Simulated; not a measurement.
## MoTe2, thickness series

Consider MoTe2 in the 2H-MoS2 type structure (space group P6_3/mmc, No. 194; layered, stacked along the Cartesian z axis).

```
CELL_PARAMETERS angstrom
      3.49670     0.00000     0.00000
     -1.74835     3.02823     0.00000
      0.00000     0.00000    13.69730
ATOMIC_POSITIONS crystal
  Mo 0.33333 0.66667 0.75000
  Mo 0.66667 0.33333 0.25000
  Te 0.33333 0.66667 0.11734
  Te 0.66667 0.33333 0.61734
  Te 0.66667 0.33333 0.88266
  Te 0.33333 0.66667 0.38266
```

Free-standing slabs (3 atom(s) a layer) normal to the stacking axis with 15 Å of vacuum; in-plane cell relaxed.

Levels (PAW, earlier PAW set): PBE-D3(BJ) (420 eV, no SOC); r2SCAN (500 eV, spin-orbit coupling left out); HSE06 (420 eV, no spin-orbit coupling); PBE+SOC (420 eV, noncollinear with spin-orbit coupling).

Band gaps by level, all at the geometries relaxed with PBE-D3(BJ):

```
case      PBE-D3(BJ)   r2SCAN       HSE06  PBE+SOC
--------  ----------  -------  ----------  -------
base         0.60 eV  0.71 eV     0.98 eV  0.59 eV
1 layer      1.19 eV  1.27 eV  (withheld)  1.05 eV
2 layers     0.83 eV  0.95 eV  (withheld)  0.83 eV
3 layers     0.72 eV  0.86 eV     1.12 eV        –
```

Complete the table.


- 1 layer, HSE06: 1.63 eV
- 2 layers, HSE06: 1.25 eV

Single points use the geometry relaxed with PBE-D3(BJ). The hybrid gap comes from the SCF mesh plus the semilocal run's edge points and a few special points and is an upper bound. Differences between runs with and without spin-orbit coupling are approximate. Spin-orbit coupling, missing from the scalar runs, can matter with Te. No phonon test of stability was made. The D3 term's C6 switches between coordination references near this geometry, which can add small steps to energies.
